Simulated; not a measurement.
## Pressure series in Co4N

Base system: Co4N (space group Pm-3m, No. 221; ferromagnetic; a cell from a computed database, its experimental status unchecked).

```yaml
crystal:
  lattice:
    - [3.67043, 0.00000, 0.00000]
    - [0.00000, 3.67043, 0.00000]
    - [0.00000, 0.00000, 3.67043]
  atoms:
    - { symbol: Co, position: [0.50000, 0.00000, 0.00000] }
    - { symbol: Co, position: [0.00000, 0.50000, 0.00000] }
    - { symbol: Co, position: [0.00000, 0.00000, 0.50000] }
    - { symbol: Co, position: [0.50000, 0.50000, 0.50000] }
    - { symbol: N, position: [0.00000, 0.00000, 0.00000] }
```

Cell and atoms are relaxed at each pressure.

Computed with PBEsol, no spin-orbit coupling.

```csv
pressure (GPa),volume per atom (Å³/atom)
-2,9.970
0,9.890
0.3,9.878
0.7,9.863
1.5,9.832
3,?
5,9.704
7.5,9.617
10,9.535
```

Task: Fit the third-order Birch–Murnaghan form P(V) = (3B₀/2)[(V₀/V)^(7/3) − (V₀/V)^(5/3)]·[1 + (3/4)(B₀′ − 4)((V₀/V)^(2/3) − 1)] (squares taken in P) to the rows shown and predict the withheld row.

Result: Least squares on the printed values gives V₀ = 9.890 Å³/atom, B₀ = 252 GPa, B₀′ = 4.4; this predicts 9.776 Å³/atom, and the run gives 9.777 Å³/atom, in agreement.

The magnetic state is the one reached from the starting moments; the real material's order can differ, and small cells can't hold many antiferromagnetic ones. Load acts through the strain it causes; cell and atoms are relaxed under it. Stability against distortions was not tested. No other phases were tried under pressure.
